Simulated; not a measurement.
wurtzite ZnS, (10-10) cell, strained to CdO (ZnS held in this type, which need not be the stable form; held in plane at the PBE lattice of CdO in the wurtzite type too, a hypothetical form, as bulk CdO is rocksalt): strain -4.57 and -8.06 % in plane, +5.69 % along the normal after relaxing.

```
CELL_PARAMETERS angstrom
      3.66958     0.00000     0.00000
      0.00000     5.79774     0.00000
      0.00000     0.00000     7.03859
ATOMIC_POSITIONS crystal
  Zn 0.00000 0.99097 0.00267
  S  0.00000 0.38503 0.98481
  Zn 0.50000 0.49097 0.16400
  S  0.50000 0.88503 0.18186
  Zn 0.50000 0.99097 0.50267
  S  0.50000 0.38503 0.48481
  Zn 0.00000 0.49097 0.66400
  S  0.00000 0.88503 0.68186
```

Methods: PBE (plane waves to 420 eV, PAW); r2SCAN (plane waves to 500 eV, PAW); PBE with spin-orbit coupling (plane waves to 420 eV, PAW); HSE06 (plane waves to 420 eV, PAW); HSE06 with spin-orbit coupling (plane waves to 420 eV, PAW). Geometries and values that name no level are of the first. Values not marked SOC have no spin–orbit coupling; PBE gaps are too small against experiment. Its k-point mesh 9×5×5, Fermi–Dirac width 0.01 eV. HSE06 ran on meshes of its own (6×4×3, 5×3×3); its edges and gaps are taken over the mesh and over extra points off it, mostly where PBE has its edges.

All levels ran on one geometry.

| level | mesh | gap (eV) | valence edge over the mean potential (eV) | conduction edge (eV) |
|---|---|---|---|---|
| PBE | 9×5×5 | 2.04 | 3.04 | 5.08 |
| r2SCAN | 9×5×5 | 2.49 | 2.77 | 5.27 |
| HSE06 | 6×4×3 | … | … | … |
| PBE+SOC | 9×5×5 | 2.02 | 3.06 | 5.08 |
| HSE06+SOC | 5×3×3 | … | … | … |

### Question
Complete the blanks.

### Answer

- HSE06, gap (eV): 3.23
- HSE06, valence edge over the mean potential (eV): 2.32
- HSE06, conduction edge (eV): 5.55
- HSE06+SOC, gap (eV): 3.21
- HSE06+SOC, valence edge over the mean potential (eV): 2.34
- HSE06+SOC, conduction edge (eV): 5.55
